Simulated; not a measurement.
Consider this model of molten Ge$_{12}$As$_{12}$S$_{36}$. The frame is taken from the liquid, at a set temperature of 1300 K (mean kinetic temperature of the stretch 1351 K), run with the CHGNet potential and a short-range wall. The volume is set by the preparation, not predicted. It is a model cell: composition and starting density were chosen by hand, and all elements were melted together. Levels lie close to the Fermi energy in this frame, and no moments were tried. The stretch lasted under a few ps.

```xyz
60
Lattice="11.7880 0.0000 0.0000 0.0000 11.7880 0.0000 0.0000 0.0000 11.7880" Properties=species:S:1:pos:R:3 pbc="T T T"
Ge     7.9334     5.8550     1.6481
Ge     7.3545    10.7397     4.1586
Ge     9.8528    10.9887    10.6304
Ge     6.4260     3.3150     4.2671
Ge     6.2629     2.5710     8.6829
Ge     8.2851     7.0431     4.5623
Ge     3.3598    10.7696     4.4965
Ge     0.7735     3.2849    10.4090
Ge     8.8021     8.0050    11.2177
Ge     5.5321     7.6498     4.8150
Ge     3.0028     7.5168     7.7699
Ge     0.3633     5.0606     0.9165
As    11.1959     9.0694     8.5324
As     1.7451    10.8785     0.4967
As     6.9135    11.1858     0.1536
As     0.6947     1.6512     5.5753
As    11.3460     4.9976     6.5738
As     9.8087     5.1049     9.8451
As     9.7813     0.7255     8.1851
As     3.3888     6.7294     2.9002
As     4.4818     5.0273    10.2315
As     2.9848     0.2552     7.9194
As    10.1425     3.5227     3.1456
As    11.1058    10.3317     3.6720
S     11.0821     2.8303     7.7257
S      6.4659     0.9120     3.3627
S      3.3073    11.5291     2.0821
S     10.0795     0.6363     5.5499
S      1.6311     9.3326     8.3655
S      0.0147     1.0570    10.0133
S      8.4465     0.8243     0.0112
S      9.5633     6.1792     3.1196
S      3.6871     4.7852     4.3338
S      9.0731    10.5347     2.4687
S      6.7370     7.4873     2.7727
S      4.6294     7.3403     9.6945
S      0.4685     0.7008     3.4398
S      8.4312     2.5960     8.5233
S      7.1051     6.0264     6.0403
S      5.6065     9.7653     5.6217
S      1.6212     3.4473     0.8894
S      5.8608     3.3976    10.9064
S      4.9922     0.3945     8.6922
S      0.3325     4.3402     4.3955
S     10.2518     3.6100    11.2184
S      1.7176     5.3036     7.2968
S      5.1301     4.0137     7.7210
S     10.7698     8.0370     6.7486
S      8.2595    11.2333     6.6127
S      6.6995     3.8089     2.0912
S      0.3398     9.3989     1.7700
S      7.6936     5.9208    11.0366
S      3.0234     8.2084     4.5685
S      7.9628     9.6101     9.9994
S      3.4782     0.8832     5.8628
S      1.2364     6.4025     2.4043
S      5.1239     0.5126    11.3343
S     10.7579     7.7128    10.6485
S      8.9539     3.3744     4.8385
S      3.4553     9.7872    11.4182
```

These are PBE-D3(BJ), scalar-relativistic without spin-orbit coupling (plane waves to 420 eV, PAW) values and carry that method's errors. Sampling: one k-point at (1/4, 1/4, 1/4); Fermi-Dirac width 0.1 eV; no spin polarisation. One k-point is coarse where levels lie close to the Fermi energy, as here: forces can move by some tenths of an eV/Å on a denser mesh.

What static pressure (without the ions' kinetic part) does the frame have on this sampling and cutoff?

0.00 GPa

Give the DFT forces beside those of the CHGNet potential, and the mean absolute difference of the components.


| atom | Fx | Fy | Fz | Fx CHGNet | Fy CHGNet | Fz CHGNet |
|---|---|---|---|---|---|---|
| Ge1 | -1.66 | -1.36 | 0.01 | -1.13 | -1.25 | -0.50 |
| Ge2 | 0.39 | 1.51 | 0.81 | 0.22 | 0.92 | 0.18 |
| Ge3 | 0.72 | 0.84 | 0.42 | -0.07 | 0.32 | 0.52 |
| Ge4 | 0.00 | -0.14 | 0.63 | -0.04 | -0.21 | 0.12 |
| Ge5 | -0.63 | -1.23 | 1.90 | -0.46 | -0.96 | 1.02 |
| Ge6 | 0.07 | 1.82 | 1.09 | -0.46 | 1.39 | 1.19 |
| Ge7 | 0.19 | -0.57 | -1.26 | 0.05 | -0.22 | -0.49 |
| Ge8 | 0.14 | -0.65 | -1.09 | -0.17 | -0.56 | -0.38 |
| Ge9 | -2.37 | -0.04 | 1.82 | -1.61 | -0.04 | 0.88 |
| Ge10 | -1.24 | -1.04 | 0.58 | -0.59 | -0.75 | 0.71 |
| Ge11 | 0.00 | -0.56 | -0.14 | 0.01 | -0.40 | 0.28 |
| Ge12 | -1.65 | 2.18 | 0.24 | -1.20 | 1.29 | -0.45 |
| As13 | -0.25 | 0.22 | -0.30 | -0.34 | 0.29 | 0.11 |
| As14 | 0.16 | 0.11 | 0.52 | 0.33 | -0.35 | 0.47 |
| As15 | -1.75 | -1.13 | 0.81 | -1.33 | -0.88 | 0.33 |
| As16 | -0.91 | 0.04 | -0.75 | -0.71 | -0.38 | -0.63 |
| As17 | 0.54 | 0.03 | 0.10 | 0.72 | 0.06 | 0.01 |
| As18 | -0.97 | 0.74 | -0.66 | -0.53 | 1.77 | -1.36 |
| As19 | 0.19 | 0.51 | -0.43 | -0.25 | -0.33 | -0.54 |
| As20 | 0.38 | -2.17 | 0.11 | 0.62 | -1.46 | 0.31 |
| As21 | -1.16 | 0.25 | -1.62 | -0.82 | -0.19 | -1.34 |
| As22 | -0.72 | 0.26 | 0.24 | -0.67 | -0.03 | 0.27 |
| As23 | 1.01 | 0.54 | -0.12 | 1.37 | 0.14 | -0.78 |
| As24 | -0.11 | 0.56 | -0.80 | 0.07 | 0.31 | -0.71 |
| S25 | 1.01 | 1.08 | -0.10 | 0.78 | 0.59 | -0.68 |
| S26 | -0.06 | -0.73 | 0.17 | -0.03 | -0.37 | 0.39 |
| S27 | 0.20 | 0.03 | 0.45 | 0.01 | -0.01 | 0.34 |
| S28 | -0.07 | -1.06 | 0.93 | 0.21 | -0.29 | 0.66 |
| S29 | 0.69 | 0.12 | 0.41 | 0.60 | 0.20 | 0.14 |
| S30 | 0.08 | -0.56 | 0.15 | 0.65 | 0.19 | 0.32 |
| S31 | 1.51 | 0.97 | -0.84 | 1.20 | 0.76 | -0.31 |
| S32 | 2.93 | -0.80 | -1.26 | 2.10 | -0.55 | -0.93 |
| S33 | 0.35 | 1.45 | -0.82 | 0.37 | 1.06 | -0.85 |
| S34 | 0.57 | -0.49 | 0.99 | 0.30 | -0.19 | 0.67 |
| S35 | -0.70 | 0.77 | -0.62 | -0.12 | 0.65 | -0.44 |
| S36 | -0.10 | -0.85 | -0.05 | -0.01 | -0.55 | -0.30 |
| S37 | -0.18 | 0.01 | 0.41 | -0.15 | -0.06 | 0.52 |
| S38 | 0.33 | 0.07 | -0.50 | 0.36 | 0.38 | -0.06 |
| S39 | -0.75 | -0.25 | 0.43 | -0.43 | 0.22 | 0.05 |
| S40 | 0.29 | 0.91 | -0.06 | 0.09 | 0.31 | -0.22 |
| S41 | 1.83 | -2.41 | -0.04 | 1.46 | -2.05 | -0.24 |
| S42 | 0.89 | -0.60 | -0.08 | 0.36 | 0.11 | -0.36 |
| S43 | 1.41 | -0.09 | 0.25 | 0.94 | -0.13 | 0.21 |
| S44 | -0.14 | -1.31 | 0.32 | -0.54 | -0.79 | 0.43 |
| S45 | -0.02 | -0.50 | 0.76 | 0.19 | -1.25 | 1.45 |
| S46 | -0.42 | 0.05 | 0.15 | -0.32 | 0.12 | 0.16 |
| S47 | -1.38 | 1.77 | -0.68 | -1.13 | 1.16 | 0.24 |
| S48 | -0.51 | -0.54 | -0.46 | -0.16 | -0.55 | -0.34 |
| S49 | 0.44 | 0.13 | -1.51 | 0.49 | 0.35 | -0.65 |
| S50 | 0.79 | 1.03 | -0.94 | 0.42 | 0.89 | -0.33 |
| S51 | -0.12 | 0.15 | 0.14 | 0.09 | 0.40 | 0.25 |
| S52 | 0.61 | -0.12 | -0.87 | 0.31 | 0.26 | 0.02 |
| S53 | -0.16 | -0.18 | 0.55 | -0.22 | -0.14 | 0.28 |
| S54 | -1.02 | 0.58 | -0.76 | -0.61 | 0.37 | -0.54 |
| S55 | -0.32 | 0.86 | 0.20 | -0.19 | 0.61 | -0.53 |
| S56 | -0.22 | 1.22 | 0.67 | -0.48 | 0.99 | 0.59 |
| S57 | 0.17 | -0.03 | 0.12 | 0.05 | -0.27 | -0.04 |
| S58 | 2.97 | -0.82 | -0.85 | 2.13 | -0.85 | -0.60 |
| S59 | -1.00 | -0.46 | 1.29 | -1.25 | -0.14 | 1.31 |
| S60 | -0.28 | -0.15 | -0.03 | -0.51 | 0.08 | 0.18 |
(forces in eV/Å)
Mean absolute difference 0.325 eV/Å against an r.m.s. DFT component of 0.88 eV/Å.
